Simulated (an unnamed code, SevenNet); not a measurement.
## How the lattice parameter a of TaN (P-6m2, No. 187, 2 atoms in the cell; start COD 1538016; the formula has other measured phases) moves with the method

No measured value is used here.

```tsv
level (code)	value (Å)
SevenNet-l3i5	2.954
LDA (unnamed code)	2.907
PBE (unnamed code)	2.950
PBEsol (unnamed code)	2.924
PBE-D3(BJ) (unnamed code)	2.928
r²SCAN (unnamed code)	2.936
r²SCAN+rVV10 (unnamed code)	2.930
```

Density-functional levels without +SOC have no spin–orbit coupling. SevenNet-l3i5, LDA, PBE, PBEsol, PBE-D3(BJ), r²SCAN, r²SCAN+rVV10: the relaxation could not lower the start's symmetry, so the cell can be a saddle point above a distorted one. Cutoffs differ between the levels. The unnamed code's density-functional and Hartree–Fock values are scalar-relativistic unless marked +SOC, with PAW data made under PBE.

Machine-learned potentials (SevenNet-l3i5) are trained on DFT data: a solid inside that data is no test of them.

The unnamed code is a quantum-chemistry and plane-wave program.
